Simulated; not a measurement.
Start of a relaxation of AlN-ML on WSSe (WSSe trigonal-prismatic (1H); with Se of the lower layer towards Al/N of the upper; AlN-ML a predicted or substrate-bound sheet, here free; layers strained to one cell):

```yaml
crystal:
  lattice:
    - [3.22148, 0.00000, 0.00000]
    - [-1.61074, 2.78989, 0.00000]
    - [0.00000, 0.00000, 24.60000]
  atoms:
    - { symbol: S, position: [0.66667, 0.33333, 0.36585] }
    - { symbol: W, position: [0.33333, 0.66666, 0.42805] }
    - { symbol: Se, position: [0.66667, 0.33333, 0.49797] }
    - { symbol: Al, position: [0.00000, 0.00000, 0.63415] }
    - { symbol: N, position: [0.33333, 0.66666, 0.63415] }
```

Calculation: PBE (plane waves to 420 eV, PAW). No spin–orbit coupling. Its k-point mesh 12×12×1, Fermi–Dirac width 0.01 eV. A dipole correction is on.

Without a dispersion term the force test is met over a range of spacings. Held fixed: the whole cell; free forces relaxed under 0.012 eV/Å.

What does it relax into, and how much energy is released?

The energy falls by 0.013 eV, and the end has space group P3m1, which the start had and the run cannot lower; the largest move of an atom within the cell is 0.239 Å (N5).

```yaml
crystal:
  lattice:
    - [3.22148, 0.00000, 0.00000]
    - [-1.61074, 2.78989, 0.00000]
    - [0.00000, 0.00000, 24.60000]
  atoms:
    - { symbol: S, position: [0.66667, 0.33333, 0.35891] }
    - { symbol: W, position: [0.33333, 0.66667, 0.42184] }
    - { symbol: Se, position: [0.66667, 0.33333, 0.49198] }
    - { symbol: Al, position: [0.00000, 0.00000, 0.64358] }
    - { symbol: N, position: [0.33333, 0.66667, 0.64385] }
```
